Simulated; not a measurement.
Input and output of a self-consistent single point for a (100) slab of MgH2 (cut from a parent of space group no. 136; 12 atoms in the cell) (unnamed code)

Computed with PBE (plane waves, PAW; the unnamed code).

The input file:

Unnamed-code input:
```yaml
crystal:
  lattice:
    - [4.533560, 0.000000, 0.000000]
    - [0.000000, 3.029060, 0.000000]
    - [0.000000, 0.000000, 22.577492]
  atoms:
    - { symbol: Mg, position_ang: [0.000000, 0.000000, 10.155378] }
    - { symbol: Mg, position_ang: [2.266780, 1.514530, 7.888598] }
    - { symbol: H, position_ang: [1.378202, 0.000000, 6.999993] }
    - { symbol: H, position_ang: [0.888578, 1.514530, 9.266796] }
    - { symbol: H, position_ang: [3.644982, 1.514530, 11.043983] }
    - { symbol: H, position_ang: [3.155358, 0.000000, 8.777203] }
    - { symbol: Mg, position_ang: [0.000000, 0.000000, 14.688894] }
    - { symbol: Mg, position_ang: [2.266780, 1.514530, 12.422204] }
    - { symbol: H, position_ang: [1.378202, 0.000000, 11.533599] }
    - { symbol: H, position_ang: [0.888578, 1.514530, 13.800379] }
    - { symbol: H, position_ang: [3.644982, 1.514530, 15.577499] }
    - { symbol: H, position_ang: [3.155358, 0.000000, 13.310696] }
basis:
  ecutwfc: 30.9 Ry
kpoints:
  mp_grid: { grid: [5, 7, 1] }
hamiltonian:
  xc: pbe
  pseudopotentials: { kind: paw }
scf:
  occupations: { method: fermi_dirac, width: 0.0007 Ry }
output:
  forces: true
  eigenvalues: true
  stress: true
```

The program printed (abridged):

```
WARN the atoms were moved onto the symmetric positions of the space group found under crystal.symmetry.tolerance 1.0e-5 (fractional …
WARN dft: RAYON_NUM_THREADS=1 ignored (pool sized by the plan → 1); use --threads N
Pseudopotentials: kind: paw
Pseudopotential: Mg, paw, valence charge 10
Pseudopotential: H, paw, valence charge 1
Crystal: 12 atoms, lattice volume = 310.044 Å³
Basis set: ecut = 420.4159175005146 eV, 6023 PW (Γ), exchange–correlation on 64×48×320 points (8 copies of the dense FFT grid, shifted against one another)
Bands: 36, of which v1, the nominal top of the filled ones, is band 24 counted from 1 (23 counted from 0)
Symmetry: 4 space group operations
Space group: Pmn21 (ITA 31), of the structure as read, at distance tolerance 6.8e-5 Å
k-points: 12 of 35 (time reversal used)
Initial density: superposition of atomic densities (neutral atoms: chi_scale 0, normalization atom), corrected by the library's trained network
Initial wavefunctions: pseudopotential atomic-orbital guess
Eigensolver: davidson
Functional: x = pbe(κ = 0.804, μ = 0.2195149727645171), c = pbe(β = 0.06672455060314922)
SCF iter   1: F=—  HF=-7823.211567 eV  |F-HF|=—  |Δ(HF+E_count)|=         —  Δρ=8.30e-4  dr2=5.56e-3  ethr=1.77e-3  ⟨swp⟩=8.2  Hψ=2350  notcnv=0  defer=1
all-band conjugate gradients solve this SCF's bands
preconditioner: auto → Resta (q_TF=auto, 1.999 Å⁻¹)
SCF iter   2: F=—  HF=-7823.212252 eV  |F-HF|=—  |Δ(HF+E_count)|=   6.85e-4  Δρ=4.04e-4  dr2=6.09e-4  ethr=1.16e-5  ⟨swp⟩=3.1  Hψ=769  notcnv=0  defer=62
SCF iter   3: F=—  HF=-7823.213111 eV  |F-HF|=—  |Δ(HF+E_count)|=   8.58e-4  Δρ=1.54e-4  dr2=8.83e-5  ethr=1.27e-6  ⟨swp⟩=2.9  Hψ=589  notcnv=0  defer=62
SCF iter   4: F=—  HF=-7823.213364 eV  |F-HF|=—  |Δ(HF+E_count)|=   2.53e-4  Δρ=3.00e-5  dr2=2.74e-6  ethr=1.84e-7  ⟨swp⟩=3.2  Hψ=632  notcnv=0  defer=62
iter 5 did not close the SCF: its close was put off for the readings that it lacked (scf_convergence_deferred on its scf_iter line)
SCF iter   5: F=-7823.213369 eV  HF=-7823.213368 eV  |F-HF|=1.40e-7  |Δ(HF+E_count)|=   4.45e-6  Δρ=3.90e-6  dr2=6.48e-8  ethr=5.71e-9  ⟨swp⟩=2.5  Hψ=659  notcnv=0  defer=62
SCF iter   6: F=-7823.213369 eV  HF=-7823.213369 eV  |F-HF|=5.94e-9  |Δ(HF+E_count)|=   1.61e-7  Δρ=9.69e-7  dr2=4.13e-9  ethr=1.35e-10  ⟨swp⟩=12.2  Hψ=2378  notcnv=0
SCF 1 converged in 6 iterations: F = -7823.213369 eV  dr2 = 4.13e-9
SCF converged after 6 iterations
Free energy (F): -7823.213369 eV
Harris-Foulkes:  -7823.213369 eV  (|F-HF|=5.94e-9)
Internal energy: -7823.213369 eV  (E = F + TS)
E sigma→0 (E₀):  -7823.213369 eV
Fermi energy:    -0.873257 eV
--- Per-component energies (eV) ---
  E_band       = -1738.976349
  E_kinetic    = 411.702511
  E_local      = -27836.787825  (includes V_loc(G=0)·N_el)
  E_nonlocal   = 391.813296
  E_hartree    = 12827.026094
  E_xc         = -187.911703
  E_vxc        = -242.349292  (∫ρ·V_xc dr)
  E_paw        = -1173.710426  (= ΣΔE_a)
  E_vpaw       = -117.389236  (= ΣTr[D̂ρ^β])
  E_aug_tail   = -0.010033  (compensation charges beyond the density's cutoff)
  E_ewald      = 7744.664717
  E_smearing   = -0.000000  (= −TS)
  E_closure    = -0.000000  (closes the sum)
  Σ components = -7823.213369   (vs F -7823.213369, Δ=0.00e0)
--- Forces (eV/Å), atoms counted from 1 ---
  atom   1  Mg     0.06042539     0.00000000    -0.00496643
  atom   2  Mg    -0.82406572    -0.00000000    -0.00944541
  atom   3  H      0.49609483     0.00000000     0.05152894
  atom   4  H      0.00544900     0.00000000     0.05307312
  atom   5  H      0.01232532     0.00000000    -0.02897666
  atom   6  H      0.24974874     0.00000000    -0.04777222
  atom   7  Mg    -0.82406572    -0.00000000     0.00944541
  atom   8  Mg     0.06042539     0.00000000     0.00496643
  atom   9  H      0.01232532     0.00000000     0.02897666
  atom  10  H      0.24974874     0.00000000     0.04777222
  atom  11  H      0.49609483     0.00000000    -0.05152894
  atom  12  H      0.00544900     0.00000000    -0.05307312
  max |Σ_I F_I| component: 4.49e-5 eV/Å
--- Stress (GPa, compression-positive) ---
       -0.620739      -0.000000       0.000000
       -0.000000      -1.717982       0.000000
        0.000000       0.000000      -0.168887
  P = ⅓ Tr σ = -0.8359 GPa (-8.359 kbar)
  The stress holds the Pulay correction. Without it, at fixed plane waves, as pw.x and ABINIT print it: P = -0.8832 GPa
--- Band table (eV; the first three rows and the last of 12) ---
  k-point 0: bands = ["-76.9259", "-76.9259", "-76.6793", "-76.6789", "-43.7399", "-43.7399", "-43.6647", "-43.6647", "-43.6137", "-43.6137", "-43.4456", "-43.4454", "-43.4293", "-43.4291", "-43.4088", "-43.4077", "-9.1010", "-8.1384", "-6.6115", [...]
  k-point 1: bands = ["-76.9255", "-76.9255", "-76.6789", "-76.6785", "-43.7394", "-43.7394", "-43.6641", "-43.6641", "-43.6196", "-43.6196", "-43.4449", "-43.4447", "-43.4288", "-43.4287", "-43.4148", "-43.4137", "-8.8015", "-7.8504", "-6.3488", [...]
  k-point 2: bands = ["-76.9247", "-76.9247", "-76.6779", "-76.6777", "-43.7382", "-43.7382", "-43.6625", "-43.6625", "-43.6328", "-43.6328", "-43.4432", "-43.4431", "-43.4291", "-43.4286", "-43.4267", "-43.4265", "-7.9279", "-7.0216", "-5.6302", [...]
  k-point 11: bands = ["-76.9239", "-76.9239", "-76.6771", "-76.6771", "-43.7374", "-43.7374", "-43.6613", "-43.6613", "-43.6434", "-43.6434", "-43.4421", "-43.4421", "-43.4385", "-43.4384", "-43.4268", "-43.4268", "-5.7915", "-5.2365", "-5.0738", [...]
```

The run converged in 6 iterations.

The starting cell has typed, rounded lattice constants, without a prior relaxation at this level. The slab is cut from that crystal, and its faces are unrelaxed. Its lattice was rescaled by up to half a per cent. Another mesh or the band path of this cell gives a smaller gap, so this value is not converged in the mesh.
